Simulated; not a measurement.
A computed series for YN: response to strain

Start from YN in the rock salt structure (space group Fm-3m, No. 225; a = 4.9058 Å). Axes: x, y, z lie along the cube axes.

Strains are applied to the cell and any free atomic positions relax; under biaxial strain the out-of-plane vector relaxes too.

Calculations: PBE, no spin-orbit coupling.

Candidates:
(a) tensor shear ε_xy = −0.58 %
(b) biaxial strain +3.61 %, plane normal [001], relaxed out of plane
(c) tensor shear ε_xz = −3.61 %
(d) uniaxial strain ε_yy = −3.43 %

Notes on the quantities. energy relative to the base: free energy F.

### Question
Order them by energy relative to the base, highest first.

### Answer
(b) biaxial strain +3.61 %, plane normal [001], relaxed out of plane (+37 meV/atom), (c) tensor shear ε_xz = −3.61 % (+30 meV/atom), (d) uniaxial strain ε_yy = −3.43 % (+20 meV/atom), (a) tensor shear ε_xy = −0.58 % (+0.8 meV/atom)

A case with no gap was solved on a k-mesh chosen for an insulator, which is coarse for it. Whether these cells are dynamically stable was not tested. The base started in Pnma and relaxed to Fm-3m at this level. All final runs are without spin polarisation.
